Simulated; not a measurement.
# C on the 1x1 (100) surface of rock-salt TiC (cut with top plane C + Ti), one in a 1x1 cell, started at the site 'bridge C-Ti (span 2.2 Å)'

Host crystal: rock-salt TiC, a metal or without a clear band gap (PBE).

The numbers are results of PBE (plane waves to 420 eV, PAW), not measurements.

Model: 9-atom slab, 6.6 Å thick at the start under the adsorbate (thin: gaps and levels are the slab's own), 10x10x1 mesh, Fermi-Dirac 0.1 eV, dipole correction, 4 atoms held, the rest relaxed; start symmetry kept, larger cells not searched; no spin, no spin-orbit, no U, no dispersion correction. At the end it is bonded to C + 4 Ti. In PBE it is, or lies within 0.03 eV of, the lowest of the starts that converged.

The energy of the end state, in which the adsorbate paired with a surface C atom, against an atom of graphite is 2.16 eV, the work function of the top face comes out as 7.55 eV and the change of the work function comes out as 3.10 eV. The change of the step from the bottom to the top vacuum level, against the clean slab comes out as 2.98 eV and the energy released by relaxation is 3.47 eV. The height of the binding atom over the mean of the host atoms within 0.3 Å of the top one is 1.300 Å, the largest move of a host atom is 0.12 Å and the note is in the relaxation the adsorbate left its starting site by 1.1 Å. The cost is around 3 core-minutes (rough).

A negative adsorption energy means that the adsorbate is more stable on the surface than in its reference.
